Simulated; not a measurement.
## SnS2 under load (space group P-3m1): band-edge transport data

Data:

```xyz
3
Lattice="3.5623 0.0000 0.0000 -1.7812 3.0850 0.0000 0.0000 0.0000 5.2937" Properties=species:S:1:pos:R:3 pbc="T T T"
Sn     0.0000     0.0000     0.0000
S      0.0000     2.0567     1.4552
S      1.7812     1.0283     3.8386
```

These are r2SCAN+D4 with spin-orbit coupling, rigid bands (plane waves, PAW) values and carry that method's errors. Condition of this run: hydrostatic pressure 10 GPa (the target of the relaxation). Cell: cell and atoms relaxed with r2SCAN+d4, then loaded as said.

The band gap is 1.16 eV. The electron conductivity mass (300 K, dilute) comes out as 0.33 (x), 0.33 (y), 0.26 (z) mₑ and the hole conductivity mass (300 K, dilute) is 2.3 (x), 2.3 (y), 0.23 (z) mₑ. The effective density of states N_c (300 K) is 3.1e19 cm⁻³ and the effective density of states N_v (300 K) is 9.0e19 cm⁻³. The density-of-states mass, electrons is 1.15 mₑ, the density-of-states mass, holes is 2.3 mₑ and the Seebeck coefficient, n-type 1e19 cm⁻³, 300 K is -318 μV/K. The best n-type power factor at 300 K for τ = 10 fs (best axis; densities from 1e16 to 1e21 cm⁻³ tried, whether or not they can be reached) is 22 μW/(cm·K²) at 3e20 cm⁻³, the Seebeck coefficient, p-type 1e19 cm⁻³, 300 K comes out as 373 μV/K and the best p-type power factor at 300 K for τ = 10 fs (best axis; densities from 1e16 to 1e21 cm⁻³ tried, whether or not they can be reached) is 27 μW/(cm·K²) at 1e20 cm⁻³.

Rigid bands; masses and Seebeck coefficients take one relaxation time τ for all states and one kind of carrier; polarons and phonon drag are left out. Geometry: cell and atoms relaxed with r2SCAN+D4.
